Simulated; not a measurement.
Surface energy of the (111) surface of fcc Pd in its 1x1 cell, outermost plane spacing 2.28 Å in the ideal cut, worked from total energies, which count from the potentials' own zero.

These are PBE (plane waves to 420 eV, PAW) values and carry that method's errors.

Model: 3-atom slab, 4.6 Å thick at the start (thin: gaps and levels are the slab's own), 15x15x1 mesh, Fermi-Dirac 0.1 eV, dipole correction, all atoms relaxed; symmetry of the start imposed; no spin, no spin-orbit, no U.

| quantity | value |
|---|---|
| slab, Pd3 | -20917.4078 eV |
| bulk cell, Pd, on the slab's in-plane mesh | -6972.8559 eV |
| area of one face | 6.735 Å² |

Problem. What surface energy follows, as the mean over the slab's two faces?

Solution. the slab holds N = 3 bulk cells, so E(slab) − N·E(bulk) = 1.160 eV. Divided by 2A = 13.47 Å² this is 86.1 meV/Å², and with 1 eV/Å² = 16.02 J/m², γ = 1.38 J/m².
